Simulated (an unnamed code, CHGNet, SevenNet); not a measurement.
## How well does each level of theory give the lattice constant a of cubic perovskite KMnF3 (cubic form, which distorts at low temperature)?

Reference value: 4.189 Å (measured, 298 K, copied from a table, unchecked, not corrected to a static lattice; as tabulated in doi:10.1107/S0108768104009437).

| level (code) | value (Å) | difference (%) |
|---|---|---|
| CHGNet 0.3.0 | 4.269 | +1.91 |
| SevenNet-0 | 4.263 | +1.77 |
| SevenNet-l3i5 | 4.265 | +1.81 |
| PBEsol (unnamed code) | 4.181 | -0.19 |

The reference is not for a static lattice or low temperature, so close values are not ranked against it.

The reference isn't brought to a static lattice, while the calculations are for one, so the differences are not the levels' errors alone. A static lattice is as a rule a little smaller than the measured one.  Spin-polarised start: PBEsol. CHGNet 0.3.0, SevenNet-0, SevenNet-l3i5, PBEsol: the relaxation could not lower the start's symmetry, so the cell can be a saddle point above a distorted one. PBEsol: the run is ferromagnetic (5 μB per formula unit), an assumed order, while real KMnF3 is antiferromagnetic at low temperature and paramagnetic at 298 K; this can shift the lattice constant slightly. The unnamed code's density-functional and Hartree–Fock values are scalar-relativistic unless marked +SOC, with PAW data made under PBE.

Machine-learned potentials (CHGNet 0.3.0, SevenNet-0, SevenNet-l3i5) are trained on DFT data: a solid inside that data is no test of them.

Differences are worked out from the printed values.

The unnamed code is a first-principles code.
